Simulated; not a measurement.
Input:

Host crystal: monolayer 1H WS2, with a band gap (PBE, scalar-relativistic without spin-orbit coupling).

End structure of CO on monolayer 1H WS2, one in a 3x3 cell, started at the site 'over W at depth 1.6 Å':

```
CELL_PARAMETERS angstrom
      9.56220     0.00000     0.00000
     -4.78110     8.28111     0.00000
      0.00000     0.00000    22.50000
ATOMIC_POSITIONS crystal
  W  0.11106 0.22211 0.50016
  W  0.11094 0.55556 0.50003
  W  0.11103 0.88892 0.50006
  W  0.44427 0.22214 0.50006
  W  0.44444 0.55556 0.50000
  W  0.44436 0.88884 0.50006
  W  0.77764 0.22222 0.50005
  W  0.77767 0.55550 0.50006
  W  0.77763 0.88873 0.50004
  S  0.22221 0.11099 0.56974
  S  0.22238 0.44474 0.56954
  S  0.22211 0.77775 0.56968
  S  0.55542 0.11107 0.56969
  S  0.55544 0.44440 0.56968
  S  0.55545 0.77769 0.56967
  S  0.88853 0.11085 0.56962
  S  0.88877 0.44443 0.56969
  S  0.88879 0.77771 0.56969
  S  0.22207 0.11112 0.43045
  S  0.22204 0.44427 0.43046
  S  0.22214 0.77779 0.43044
  S  0.55544 0.11107 0.43044
  S  0.55547 0.44435 0.43042
  S  0.55547 0.77777 0.43040
  S  0.88888 0.11110 0.43049
  S  0.88874 0.44438 0.43043
  S  0.88881 0.77772 0.43044
  C  0.08509 0.25668 0.70141
  O  0.02820 0.32242 0.72394
```

Set-up: 29 atoms; mesh 2x2x1; 0.01 eV smearing; dipole correction on; 1 atoms held, the rest relaxed; no symmetry held; no spin, no spin-orbit, no U. At the end no host atom lies within bonding distance. In D3-corrected PBE it is, or lies within 0.03 eV of, the lowest of the starts that converged.

A negative adsorption energy means that the adsorbate is more stable on the surface than in its reference.

### Question
Estimate the change of the step from the bottom to the top vacuum level, against the clean slab that PBE with D3(BJ) dispersion run with an electronic-structure code returns for this input.

### Answer
-0.023 eV

### Question
What adsorption energy against CO(g) does PBE with D3(BJ) dispersion give?

### Answer
-0.15 eV
